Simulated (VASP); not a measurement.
**PbO: stress against strain**

PbO (litharge, P4/nmm, 20.024 Å³/atom and stress up to 0.03 GPa in the relaxed cell, c along z) under a strain ε along c (axis z), the other axes held. PBEsol in VASP (plane waves, PAW), 600 eV, 8×8×6 Γ-centred mesh, Gaussian smearing 0.05 eV; ions are relaxed within the symmetry of each strained cell, but held fixed in the zero-strain row, where forces stay under 0.02 eV/Å. Stress is positive for a compressed cell.

Here s stands for strain and y for stress zz.

| strain (%) | stress zz (GPa) |
|---|---|
| -1.50 | 0.38 |
| -1.00 | 0.27 |
| -0.50 | 0.16 |
| 0.00 | 0.00 |
| 0.50 | -0.04 |
| 1.00 | -0.14 |
| 1.50 | -0.21 |
| 3.00 | ? |

Taking a straight line for y over the 7 complete rows: Means: s 0, y 0.060. About the means, the sum of products is -1.3950 and the sum of squares of s is 7.0000; the slope is their ratio. Least squares gives y = 0.060 - 0.1993·s. Residuals (row less fit): 0.021, 0.011, 0.000, -0.060, 0.000, -0.001, 0.029; standard error 0.032 (degrees of freedom: 5). The slope gives the elastic constant C33 = 20 ± 1 GPa (± standard error of the fit, which holds the terms cut off).

Predict the withheld y at s = 3.00 from the fit, and compare with the calculation.

y = 0.060 - 0.1993 × 3.0 = -0.538 GPa. The calculation gives -0.43 GPa, 0.108 GPa above the prediction (13.3 % of the range of y, the withheld row included). The row lies outside the fitted rows, so this is an extrapolation. From the scatter of the fitted rows alone, a prediction at this place has a standard error of 0.049 GPa, so the miss is 2.2 times that. Most of this scatter comes from the zero-strain row, the only one whose ions were held fixed; it lies at the mean strain, so it doesn't change the slope.

A polynomial of degree 2 through the 12 other runs of the series gives -0.42 there, so most of the miss is curvature that the fit leaves out. Spin-orbit coupling is left out, which can shift these values for the heavy elements here. For PbO: without a dispersion term in the relaxation, distances and binding between the weakly bound layers, chains or molecules are unreliable, and so is what depends on them. Rows are the converged runs of the series near zero and its far end; series whose fitted rows scatter by over a few per cent of the range, as at a crossing or softening among them, aren't shown in this form. Most that stay on the fit to the last digits aren't either.
